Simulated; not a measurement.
```yaml
crystal:
  lattice:
    - [4.47046, 0.00000, 0.00000]
    - [-2.23523, 3.87153, 0.00000]
    - [0.00000, 0.00000, 39.97783]
  atoms:
    - { symbol: Zn, position: [0.33333, 0.66667, 0.99505] }
    - { symbol: Se, position: [0.33333, 0.66667, 0.05722] }
    - { symbol: Zn, position: [0.66667, 0.33333, 0.07354] }
    - { symbol: Se, position: [0.66667, 0.33333, 0.13579] }
    - { symbol: Zn, position: [0.33333, 0.66667, 0.15222] }
    - { symbol: Se, position: [0.33333, 0.66667, 0.21443] }
    - { symbol: Zn, position: [0.66667, 0.33333, 0.23087] }
    - { symbol: Se, position: [0.66667, 0.33333, 0.29309] }
    - { symbol: Zn, position: [0.33333, 0.66667, 0.30952] }
    - { symbol: Se, position: [0.33333, 0.66667, 0.37176] }
    - { symbol: Zn, position: [0.66667, 0.33333, 0.38807] }
    - { symbol: Se, position: [0.66667, 0.33333, 0.45020] }
    - { symbol: Cd, position: [0.33333, 0.66667, 0.47102] }
    - { symbol: Se, position: [0.33333, 0.66667, 0.53812] }
    - { symbol: Cd, position: [0.66667, 0.33333, 0.55912] }
    - { symbol: Se, position: [0.66667, 0.33333, 0.62618] }
    - { symbol: Cd, position: [0.33333, 0.66667, 0.64716] }
    - { symbol: Se, position: [0.33333, 0.66667, 0.71422] }
    - { symbol: Cd, position: [0.66667, 0.33333, 0.73521] }
    - { symbol: Se, position: [0.66667, 0.33333, 0.80229] }
    - { symbol: Cd, position: [0.33333, 0.66667, 0.82328] }
    - { symbol: Se, position: [0.33333, 0.66667, 0.89031] }
    - { symbol: Cd, position: [0.66667, 0.33333, 0.91141] }
    - { symbol: Se, position: [0.66667, 0.33333, 0.97862] }
```

Methods: PBE (plane waves to 420 eV, PAW); HSE06 (plane waves to 420 eV, PAW). Geometries and values that name no level are of the first. No spin–orbit coupling; PBE gaps are too small against experiment. Its k-point mesh 6×6×1, Fermi–Dirac width 0.01 eV. HSE06 ran on meshes of its own (6×6×3); its edges and gaps are taken over the mesh and over extra points off it, mostly where PBE has its edges.

Task: This cell holds two materials in layers. Name them, and give its gap and band alignment.

Result: A (0001) superlattice of 6 layers of ZnSe and 6 of CdSe (both in the wurtzite type), in-plane lattice that of CdSe strained by +2 %; the cell holds Zn6Se12Cd6 (ZnSe held in this type, which need not be the stable form). Offsets are the edge of CdSe less that of ZnSe.
- strain of bulk ZnSe held on this lattice, in plane and along the normal = +10.45 %, then -5.21 %
- strain of bulk CdSe held on this lattice, in plane and along the normal = +2.00 %, then -1.70 %
- PBE gap of the superlattice over the mesh and listed points off it = 0.46 eV
- slope of the mean potential energy in ZnSe = -2.4 MV/cm × e
- slope of the mean potential energy in CdSe = +2.3 MV/cm × e
- valence offset, CdSe less ZnSe (PBE) = +0.12 eV
- valence offset, CdSe less ZnSe (HSE06 edges on the PBE line-up) = +0.13 eV
